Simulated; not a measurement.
**Step by step: formation energy of the neutral P_Si + V_Si in Si (diamond, Fd-3m)**

We look at the formation energy of the neutral P_Si + V_Si in Si (diamond, Fd-3m). Reaction: P (black phosphorus) + 62 Si (diamond) → cell A.

A: a supercell of 64 sites of Si (diamond, Fd-3m) with one empty Si site amid 3 Si and the P; P on a Si site (3 Si at 2.30 Å); the closest two of these centres are 2.3 Å apart; an odd number of electrons; spin state with PBE: no moments. The real neutral centre has one unpaired electron and distorts away from threefold symmetry. This cell keeps that symmetry (R3m) and has no moment, so the energies below belong to a spin-quenched, undistorted state, not to the ground state.

Method: PAW, neutral cells at 0 K with nuclei at rest, on structures from PBE+D3(BJ). The program runs with its default PAW set. Other levels take these structures. The lattices are those relaxed with PBE+D3(BJ), so at other levels the solids can be strained, which adds to the spread. Larger cells are relaxed from a start prepared with the learned potential CHGNet till forces fall under 0.03 eV/Å, which some starts already meet. Both columns are without dispersion: RPBE was run without it, and the D4 term computed beside r2SCAN is taken off. The PAW files were made for PBE and serve at the other functionals too. Space groups of crystals are read within 0.01 Å. Mesh and cell size may move defect energies by 0.1 eV or more.

Total energies of the cells in eV, at zero smearing width. They compare only within one column; the weights balance every element.

```json
[
 {"cell": "A: Si:P_Si + V_Si", "atoms": "63", "weight": "+1", "r2SCAN": "-40378.27317", "RPBE": "-40367.89125"},
 {"cell": "P (black phosphorus)", "atoms": "4", "weight": "−1/4", "r2SCAN": "-3036.47913", "RPBE": "-3035.41483"},
 {"cell": "Si (diamond)", "atoms": "64", "weight": "−31/32", "r2SCAN": "-40900.06174", "RPBE": "-40888.98718"}
]
```

r2SCAN: (-40378.27317) − 1/4 × (-3036.47913) − 31/32 × (-40900.06174) = 2.781 eV.

RPBE: (-40367.89125) − 1/4 × (-3035.41483) − 31/32 × (-40888.98718) = 2.169 eV.
